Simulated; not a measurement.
Consider a (110) superlattice of 3 layers of CdTe and 5 of AgI (both in the zinc blende type), in-plane lattice that of InSb; the cell holds Cd3Te3Ag5I5 (AgI held in this type, which need not be the stable form); the substrate's cell, relaxed on its own mesh, departs from cubic by 0.3 %.

The numbers are results of PBE (plane waves to 420 eV, PAW), not measurements. Spin–orbit coupling is left out; with elements this heavy it can move edges by tenths of an eV. Its k-point mesh 5×4×2, Fermi–Dirac width 0.01 eV.

Question: Predict its period and gap.

Answer: The period is 18.76 Å, the in-plane lattice vector is 4.696 Å and the strain of bulk CdTe held on this lattice, in plane and along the normal is +0.37 and +0.11 %, then -0.18 %. The PBE gap of the superlattice over the mesh and listed points off it comes out as 0.96 eV.
